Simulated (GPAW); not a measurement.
**Variants of one calculation on VOF3 (C2, 10 atoms in the cell)**

```
CELL_PARAMETERS angstrom
      4.71914    -2.89276     0.00000
      4.71914     2.89276     0.00000
     -0.15273     0.00000     4.86700
ATOMIC_POSITIONS crystal
  V  0.66884 0.33116 0.50000
  V  0.36319 0.63681 0.00000
  O  0.67418 0.50618 0.20672
  O  0.49382 0.32582 0.79328
  F  0.73906 0.01880 0.36710
  F  0.98120 0.26094 0.63290
  F  0.51006 0.71932 0.68996
  F  0.28068 0.48994 0.31004
  F  0.27740 0.96776 0.10287
  F  0.03224 0.72260 0.89713
```

Base run A: GPAW 25.7.0 with LDA (Perdew-Wang 92), GPAW PAW datasets LDA (gpaw-data 1.0.1), self-consistent single point.

Its settings: mode = pw; ecut = 950 eV; xc = LDA; kpts = 3 3 3; mesh shift (steps) = 0 0 0; occupations.name = methfessel-paxton; occupations.width = 0.05 eV; occupations.order = 0; nbands = -6; convergence.forces = 0.001 eV/Å; convergence.bands = -4; symmetry.symmorphic = false; symmetry.tolerance = 0.0005; maxiter = 120.

The starting cell comes from a database of computed structures (which also holds hypothetical and non-ambient phases and stackings), without a prior relaxation at this level. Its lattice was rescaled by a random factor within 2.5 % of one.

A dash stands where there is no value to compare (another energy zero or no entropy term, no result, no spin, no clean gap, or a mesh too coarse for one). 

Runs B sample the zone with one or two k-points, far too few for so small a cell.

Run A gave: largest force (eV/Å) 0.744; gap on the mesh (eV) 2.211; k-points 10.

Runs:
- B: xc: LDA → PBEsol; kpts: 3 3 3 → 1 1 1; potentials: GPAW PAW datasets PBEsol (made by gpaw-setup) [PBEsol]
- C: xc: LDA → PBEsol; kpts: 3 3 3 → 2 2 2; potentials: GPAW PAW datasets PBEsol (made by gpaw-setup) [PBEsol]

Q: What does run C change against A?

A: The largest force goes from 0.744 to 0.238 eV/Å and the gap on the mesh goes from 2.211 to 2.301 eV.

```json
[
 {"run": "A", "largest force (eV/Å)": "0.744", "gap on the mesh (eV)": "2.211", "k-points": "10"},
 {"run": "B", "largest force (eV/Å)": "0.478", "gap on the mesh (eV)": "–", "k-points": "1"},
 {"run": "C", "largest force (eV/Å)": "0.238", "gap on the mesh (eV)": "2.301", "k-points": "6"}
]
```
